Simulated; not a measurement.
**MgSe: Ca on a Mg site, symmetric start**

Consider a 16-atom supercell of MgSe in the rock salt structure (space group Fm-3m, No. 225; a = 5.4722 Å) at its relaxed geometry.

One thing is altered: a neutral Ca on a Mg site, symmetric start, atoms relaxed at fixed cell.

Level of theory: plane-wave PAW DFT at the r2SCAN level (unnamed code 500 eV), without spin-orbit coupling. Γ-centred 4×4×4 mesh, Fermi–Dirac width 0.01 eV.

The pressure goes from zero to 2.4 GPa and the mean distance from the defect site to its nearest host atoms goes up by 0.08 Å to 2.82 Å.

Cost of the whole job for the changed cell (relaxation, final SCF and bands): roughly 12 core-minutes.

Other magnetic orders, which the real material may have, were not ruled out. In so small a cell the defect repeats every few ångströms: this is an ordered compound, not a dilute defect. The defect started on the symmetric site and kept its symmetry, so it may sit on a saddle. Starting moments died away, wholly or in part, for Ca on a Mg site; another magnetic solution may exist. The defect cell is spin-polarised and ends with 0.0 μB.
